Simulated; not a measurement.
## What P = 0.3 GPa does to Mg₂FeH₆

Base system: Mg2FeH6 (space group Fm-3m, No. 225; a = 6.3440 Å).

Modification: a hydrostatic pressure of 0.3 GPa.

Calculations: PBEsol/PAW, no SOC. Settings: 9×9×9 k-points, 0.05 eV Fermi–Dirac smearing.

* **Volume per atom**: 7.07 Å³ (base 7.09 Å³)
* **Density**: 2.88 g/cm³ (base 2.87 g/cm³)
* **Lattice parameter a**: 6.337 Å (base 6.344 Å)
* **Shortest interatomic distance**: 1.550 Å (base 1.550 Å)
* **Band gap**: 1.80 eV (base 1.80 eV)
* **Gap character**: direct at X (base direct at X)
* **Width of the top valence band**: 0.78 eV (base 0.78 eV)
* **Electron mass (principal values)**: 0.64, 0.64, 2.9 mₑ (base 0.64, 0.64, 2.9 mₑ)

Final structure:

```yaml
crystal:
  lattice:
    - [0.00000, 3.16827, 3.16827]
    - [3.16827, 0.00000, 3.16827]
    - [3.16827, 3.16827, 0.00000]
  atoms:
    - { symbol: Mg, position: [0.25000, 0.25000, 0.25000] }
    - { symbol: Mg, position: [0.75000, 0.75000, 0.75000] }
    - { symbol: Fe, position: [0.00000, 0.00000, 0.00000] }
    - { symbol: H, position: [0.75537, 0.24463, 0.75537] }
    - { symbol: H, position: [0.24463, 0.75537, 0.24463] }
    - { symbol: H, position: [0.75537, 0.24463, 0.24463] }
    - { symbol: H, position: [0.24463, 0.75537, 0.75537] }
    - { symbol: H, position: [0.75537, 0.75537, 0.24463] }
    - { symbol: H, position: [0.24463, 0.24463, 0.75537] }
```

Cost of the whole job for the changed cell (relaxation, final SCF and bands): about 27 core-seconds (a rough figure).

Effective masses come from finite differences of ±0.01 Å⁻¹. Relaxations can't break the symmetry they start with, and stability was not tested. In one run the seeded moments were lost during the SCF. Run without spin polarisation: Mg2FeH6.
